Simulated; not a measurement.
Start from NbN in the rock salt structure (space group Fm-3m, No. 225; a = 4.4221 Å; relaxed with 0.1 eV smearing). Axes: x, y, z lie along the cube axes.

The values are results of PBE, spin-orbit coupling left out, not measurements.

Now apply this change: the cell is compressed by 3.38 % along y with no lateral relaxation; the atoms relax in the strained cell.

Problem. Predict the stress tensor and what it implies for the stiffness.

Solution. Stress of the strained cell less that of the base (GPa, compression positive):
```
    4.9     0.0     0.0
    0.0    27.0     0.0
    0.0     0.0     4.9
```

Then −Δσ_ii/ε with ε = -0.0338 gives secant stiffness values (nonlinear terms included at this strain): C22 ≈ 799 GPa, C12 ≈ 146 GPa and C23 ≈ 146 GPa.

As a check, the harmonic strain energy ½ V₀ σ:ε is 31 meV/atom; the computed energy rise is 29 meV/atom.

No phonon test of stability was made. The final runs are not spin-polarised.
